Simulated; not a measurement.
A computed series for MgSe: response to strain

The reference is MgSe in the rock salt structure (space group Fm-3m, No. 225; a = 5.450 Å). Axes: x, y, z lie along the cube axes.

Strains are applied to the cell and any free atomic positions relax.

Calculations: PBEsol (plane waves to 420 eV, PAW, no spin-orbit coupling).

Notes on the quantities. energy relative to the base: free energy F; pressure: mean of the normal stresses, compression positive.

```tsv
change	energy relative to the base	pressure	band gap
base	0 meV/atom	0.00 GPa	1.78 eV
tensor shear ε_xy = +0.57 %	+0.4 meV/atom	0.01 GPa	1.72 eV
tensor shear ε_xy = +0.29 %	+0.1 meV/atom	0.00 GPa	1.75 eV
tensor shear ε_xy = +1.14 %	+1.4 meV/atom	0.01 GPa	1.65 eV
tensor shear ε_xy = +1.43 %	[?]	0.02 GPa	[?]
tensor shear ε_xy = +1.71 %	+3.2 meV/atom	0.02 GPa	1.57 eV
tensor shear ε_xy = +0.86 %	+0.8 meV/atom	0.01 GPa	1.68 eV
tensor shear ε_xy = +2.00 %	+4.4 meV/atom	0.03 GPa	1.53 eV
```

Q: What belongs in the blanks?

A: 
- tensor shear ε_xy = +1.43 %, energy relative to the base: +2.2 meV/atom
- tensor shear ε_xy = +1.43 %, band gap: 1.61 eV

No phonon test of stability was made.

The program is a quantum-chemistry and plane-wave code.
